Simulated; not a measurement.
Take an 18-atom supercell of CaF$_{2}$ in the fluorite structure (space group Fm-3m, No. 225; a = 5.4391 Å) at its relaxed geometry as the base.

Calculations: Kohn–Sham DFT with the r2SCAN functional, run with PAW and 500 eV plane waves, without spin-orbit coupling.

One neutral defect a cell, atoms relaxed at fixed cell.

One change was made to it. Results:

```tsv
quantity	base	after
gap of the supercell	8.03 eV	0.48 eV
total moment of the cell	–	1.0 μB
pressure	0.0 GPa	-1.5 GPa
largest displacement of a host atom from its site in the perfect cell	–	0.05 Å
```

Problem. Name the change that was made.
(A) O on a F site, symmetric start (arrangement A)
(B) O on a F site (arrangement B)
(C) Sc on a Ca site (arrangement B)

Solution. C, Sc on a Ca site (arrangement B). For comparison, the gap of the supercell in the other runs: O on a F site, symmetric start (arrangement A) gives 1.73 eV; O on a F site (arrangement B) gives 1.84 eV.

The magnetic state is the one reached from the starting moments; the real material's order can differ, and small cells can't hold many antiferromagnetic ones. In so small a cell the defect repeats every few ångströms: this is an ordered compound, not a dilute defect. Defects with a symmetric start kept the site's symmetry and may sit on a saddle; the others started slightly shaken.
